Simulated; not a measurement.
The parent structure is TaC in the rock salt structure (space group Fm-3m, No. 225; a = 4.4759 Å; relaxed with 0.1 eV smearing). Axes: x, y, z lie along the cube axes.

(Cell as relaxed with PBE.)

Levels (PAW): PBE (420 eV, no spin-orbit coupling); r2SCAN (500 eV, scalar-relativistic without spin-orbit coupling).

Each level relaxes its own structure.

```
base                      PBE    r2SCAN
-------------------  --------  --------
volume per atom      11.21 Å³  11.11 Å³
lattice parameter a   4.476 Å   4.462 Å
band gap                 zero      zero
```

It is then changed as follows: strain tensor (xx, yy, zz, yz, xz, xy) = (+0.62, −2.14, −0.02, −0.92, +1.01, −1.50) %, atoms relaxed at fixed cell.

```tsv
quantity	PBE	r2SCAN
energy relative to the base (free energy F)	+23 meV/atom	[?]
pressure (mean of the normal stresses, compression positive)	5.9 GPa	[?]
shortest interatomic distance	2.190 Å	[?]
```

### Question
What does r2SCAN give?

### Answer

- energy relative to the base (free energy F), r2SCAN: +24 meV/atom
- pressure (mean of the normal stresses, compression positive), r2SCAN: 6.2 GPa
- shortest interatomic distance, r2SCAN: 2.184 Å

PBE's energy relative to the base lies 1.0 meV/atom below r2SCAN's; PBE's pressure lies 0.3 GPa below r2SCAN's; PBE's shortest interatomic distance lies 0.0066 Å above r2SCAN's (0.3 %). Neither level is exact; r2SCAN is the comparison here, not a measurement.

Stability against distortions was not tested. The final runs are not spin-polarised. An odd electron count without spin: TaC.
